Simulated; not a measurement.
**Response to strain in GaCuSe2**

Take GaCuSe$_{2}$ in the chalcopyrite structure (space group I-42d, No. 122; a = 5.570 Å, c = 11.075 Å) as the base. Axes: x, y, z lie along a, b, c of the conventional cell.

Strains are applied to the cell and any free atomic positions relax; under biaxial strain the out-of-plane vector relaxes too.

The values are results of PBEsol, no SOC, not measurements.

Notes on the quantities. energy relative to the base: free energy F.

| case | energy relative to the base | volume per atom | band gap |
|---|---|---|---|
| base | 0 meV/atom | 21.47 Å³ | 0.12 eV |
| biaxial strain +0.75 %, plane normal [001], relaxed out of plane | +0.6 meV/atom | 21.60 Å³ | 0.08 eV |
| biaxial strain +1.50 %, plane normal [001], relaxed out of plane | +2.5 meV/atom | 21.72 Å³ | zero |
| biaxial strain +2.25 %, plane normal [001], relaxed out of plane | +5.5 meV/atom | 21.84 Å³ | zero |
| biaxial strain +3.00 %, plane normal [001], relaxed out of plane | +9.7 meV/atom | 21.95 Å³ | zero |

No phonon test of stability was made. The final runs are not spin-polarised. Gaps under 0.05 eV, about the width of the smearing, are given as zero. A zero or small gap of GaCuSe2 can be the functional's error rather than a property of the material.
